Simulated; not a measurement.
The starting structures come from a database of crystals and need not be the phases stable at ambient conditions.

By PBEsol, the system below comes out a metal.

Number of open channels of spin up (imposed ferromagnetic order) at the Fermi level over the two-dimensional zone of VPt3 (I4/mmm, not sure to be the ambient phase, 4 atoms a cell, 14.8 Å³ an atom, -7 GPa at this level), current along the normal of (110), in fractions of the in-plane reciprocal vectors; no spin-orbit coupling.

Computed with PBEsol (plane waves, PAW).

```
|2200075522222572222222|
|2000225522227722225522|
|0002225222277222555552|
|2022225222257255555552|
|2722250222555555555522|
|2555502227575555555522|
|7552222727775555555222|
|5222222279777555555227|
|2222227797777755552275|
|7222255777777775557772|
|7227557777777777755722|
|7277755577777777552222|
|2572255557777797722222|
|5722555555777972222222|
|7222555555577727222255|
|2225555555575722205555|
|2225555555555222052227|
|2255555552752222522220|
|0255555222772222522200|
|2225522227722225522000|
|2222222275222225570002|
|2220222752777257222022|
```
Scale: ten equal steps from 1 (start of '0') to 5 (end of '9'), in the order '0123456789'; x runs from -0.500 to 0.455, y from -0.500 (bottom) to 0.455 (top).

The cell's area is 21.60 Å². Estimate the mean number of channels and the conductance per area of one spin.

Mean 2.69 channels, 0 % of the zone closed; G/A = 3.874 × 10⁻⁵ S × 2.69 / 21.60 Å² = 0.48 × 10¹⁵ S/m².
